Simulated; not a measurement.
Input:

```xyz
2
Lattice="0.0000 3.0951 2.8710 3.0951 0.0000 2.8710 3.0951 3.0951 0.0000" Properties=species:S:1:pos:R:3 pbc="T T T"
Zn     3.0951     3.0951     2.8710
Te     1.5476     1.5476     1.4355
```

These are PBEsol with spin-orbit coupling, rigid bands (plane waves, PAW) values and carry that method's errors. Condition of this run: uniaxial stress zz = 2 GPa (compression positive) (the target of the relaxation). Cell: cell and atoms relaxed with PBEsol, then loaded as said.

Problem. Predict, for light (non-degenerate) doping, the hole conductivity mass (n e² τ/σ) at 300 K, by direction if it differs.

Solution. 0.43 (x), 0.43 (y), 0.175 (z) mₑ.

Problem. Predict, again for light (non-degenerate) doping, the electron conductivity mass (n e² τ/σ) at 300 K, by direction if it differs.

Solution. 0.089 (x), 0.089 (y), 0.086 (z) mₑ.

Problem. And the band gap?

Solution. 0.90 eV at this level; semilocal functionals usually fall short of the measured gap.

Rigid bands, one relaxation time for all states, no polarons.
